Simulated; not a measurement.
Output of an unnamed-code run (abridged):

```
WARN output.stress: scf.convergence.dr2_threshold = 1e-7 eV (the SCF's general default) is looser than the 2e-10 eV advised for a printed stress (1e-10 eV for …
WARN output.stress: scf.exx.energy_threshold = 1e-6 eV is looser than the 2e-8 eV advised for a stress under a hybrid functional (1e-8 eV for each atom of the …
Pseudopotentials: kind: paw
Pseudopotential: C, paw, valence charge 4
davidson cushion auto → on  (no smearing: the cushion is to keep the highest requested band from converging to the state above it …
Crystal: 2 atoms, lattice volume = 11.287 Å³
Basis set: ecut = 420 eV, 229 PW (Γ), exchange–correlation on 36×36×36 points (8 copies of the dense FFT grid, shifted against one another)
Bands: 8, of which v1, the nominal top of the filled ones, is band 4 counted from 1 (3 counted from 0)
Symmetry: 2 space group operations
Space group: P-1 (ITA 2), of the structure as read, at distance tolerance 2.2e-5 Å
k-points: 112 of 216
PAW frozen core: C, regenerated for the run's functional, and the local potential with it
Initial density: superposition of atomic densities (chi_scale 0.1, normalization cell)
Initial wavefunctions: pseudopotential atomic-orbital guess
Eigensolver: davidson
Functional: x = pbe(κ = 0.804, μ = 0.2195149727645171), c = pbe(β = 0.06672455060314922), warm-up for x = 0.75 pbe(κ = 0.804, μ = 0.2195149727645171) + 0.25 exact, c = pbe(β = 0.06672455060314922)
   [... inner SCF lines left out ...]
SCF 1 stopped early in 3 iterations: F = -501.580980 eV  dr2 = 1.14e-3
Functional: x = 0.75 pbe(κ = 0.804, μ = 0.2195149727645171) + 0.25 exact, c = pbe(β = 0.06672455060314922)
Exchange kernel: α = 0.2500, full range, Wigner–Seitz truncation, v(0) = 6279.4886 eV·Å³, q-mesh 6×6×6, nearest image of the exchange supercell L = 15.11 Å, …
SCF 2 stopped early in 5 iterations: F = -501.843275 eV  dr2 = 5.32e-7
hybrid outer 1: dexx = +2.645e-3 eV, tail = 1.18e-5 eV
Exchange kernel: α = 0.2500, full range, Wigner–Seitz truncation, v(0) = 6279.4886 eV·Å³, q-mesh 6×6×6, nearest image of the exchange supercell L = 15.11 Å, …
SCF 3 converged in 3 iterations: F = -501.843295 eV  dr2 = 1.63e-9
hybrid outer 2: dexx = +2.068e-7 eV, tail = 1.01e-8 eV, Δε = 3.62e-3 eV (about 1.15e-4 eV left of the loop's levels), ΔF = 9.33e-4 eV/Å (tail 3.11e-4)
hybrid SCF converged: 2 outer / 8 inner (+3 warm-up), last move |dexx| = 2.07e-7 eV, tail = 1.01e-8 eV
Stability not checked (fock_operator)
Free energy (F): -501.843295 eV
Frozen-core exchange: fock
Harris-Foulkes:  -501.843295 eV  (|F-HF|=1.93e-9)
Internal energy: -501.843295 eV  (E = F + TS)
E sigma→0 (E₀):  -501.843295 eV
Fermi energy:    13.110694 eV
--- Per-component energies (eV) ---
  E_band       = 20.208319
  E_kinetic    = 179.941038
  E_local      = -108.680721  (includes V_loc(G=0)·N_el)
  E_nonlocal   = 44.824722
  E_hartree    = 26.151357
  E_xc         = -74.200201
  E_vxc        = -91.540434  (∫ρ·V_xc dr)
  E_exx        = -21.644686  (= α·E_x^exact, valence–valence)
  E_paw        = -199.704593  (= ΣΔE_a)
  E_vpaw       = -13.349483  (= ΣTr[D̂ρ^β])
  E_aug_tail   = 0.000042  (compensation charges beyond the density's cutoff)
  E_ewald      = -348.495863
  E_core_change = -0.034390  (= ΣΔE_core)
  E_smearing   = -0.000000  (= −TS)
  E_closure    = -0.000000  (closes the sum)
  Σ components = -501.843295   (vs F -501.843295, Δ=0.00e0)
--- Forces (eV/Å), atoms counted from 1 ---
  atom   1  C      0.33710501    -1.24797395    -0.51055528
  atom   2  C     -0.33710501     1.24797395     0.51055528
  max |Σ_I F_I| component: 0.00e0 eV/Å
--- Stress (GPa, compression-positive) ---
       -5.476837       0.446315       1.404167
        0.446315      -5.737017      -0.177429
        1.404168      -0.177428      -5.503630
  P = ⅓ Tr σ = -5.5725 GPa (-55.725 kbar)
  The stress holds the Pulay correction. Without it, at fixed plane waves, as pw.x and ABINIT print it: P = -6.0551 GPa
--- Band table (eV; the first three rows and the last of 112) ---
  k-point 0: bands = ["-11.2200", "11.9049", "12.3436", "13.1107", "19.6252", "20.2535", "20.6353", "28.5349"]
  k-point 1: bands = ["-10.3870", "8.3465", "10.8777", "11.7577", "21.1011", "22.0720", "22.1779", "29.2096"]
  k-point 2: bands = ["-7.9444", "2.1060", "9.4740", "10.2694", "22.4025", "23.4100", "23.6536", "30.4672"]
  k-point 111: bands = ["-4.8992", "-2.4480", "9.0786", "9.7032", "22.7904", "23.5752", "23.9395", "31.0376"]
```

The structure:

```xyz
2
Lattice="0.0000 1.7804 1.7804 1.7804 0.0000 1.7804 1.7804 1.7804 0.0000" Properties=species:S:1:pos:R:3 pbc="T T T"
C      1.7756     1.7959     1.7871
C      2.6753     2.6551     2.6639
```

Reconstruct the input of this run.

Other spellings and defaults could give the same log, and not every line can be read from it. The input that was run (DFT, PBE0, plane waves, PAW files made with PBE):

Unnamed-code input:
```yaml
crystal:
  lattice:
    - [0.000000, 1.780375, 1.780375]
    - [1.780375, 0.000000, 1.780375]
    - [1.780375, 1.780375, 0.000000]
  atoms:
    - { symbol: C, position_ang: [1.775621, 1.795871, 1.787069] }
    - { symbol: C, position_ang: [2.675316, 2.655066, 2.663868] }
basis:
  ecutwfc: 420.0
kpoints:
  mp_grid: { grid: [6, 6, 6] }
hamiltonian:
  xc: pbe0
  pseudopotentials: { paw: { folder: ./paw }, kind: paw }
scf:
  occupations: { method: fixed }
output:
  forces: true
  eigenvalues: true
  stress: true
```

The starting cell comes from a database of computed structures (which also holds hypothetical and non-ambient phases and stackings), without a prior relaxation at this level. Its atoms were displaced at random from the sites of space group no. 227. With a pressure of about -6 GPa the cell is away from its equilibrium volume at this level. Forces in this geometry exceed 1 eV/Å. The unnamed code's pressure includes its estimate of the finite-basis (Pulay) stress.

The unnamed code is a first-principles code.
